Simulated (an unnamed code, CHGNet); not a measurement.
Equilibrium lattice constant a of ZnS (R3m, No. 160, 10 atoms in the cell; start COD 9013410; the formula has other measured phases) at several levels of theory

No measured value is used here. The phase is the 15R polytype. Its primitive rhombohedral cell has 10 atoms; a is given for the hexagonal cell of 30 atoms.

Q: Put these levels in order of the equilibrium lattice constant a that they give for ZnS (R3m, No. 160, 10 atoms in the cell; start COD 9013410; the formula has other measured phases), smallest first: CHGNet-r²SCAN, PBE (unnamed code), r²SCAN+rVV10 (unnamed code).

A: r²SCAN+rVV10 (3.792 Å), CHGNet-r²SCAN (3.807 Å), PBE (3.846 Å)

PBE, CHGNet-r²SCAN: the relaxation could not lower the start's symmetry, so the cell can be a saddle point above a distorted one. Cutoffs differ between the levels. The unnamed code's density-functional and Hartree–Fock values are scalar-relativistic unless marked +SOC, with PAW data made under PBE.

Machine-learned potentials (CHGNet-r²SCAN) are trained on DFT data: a solid inside that data is no test of them.
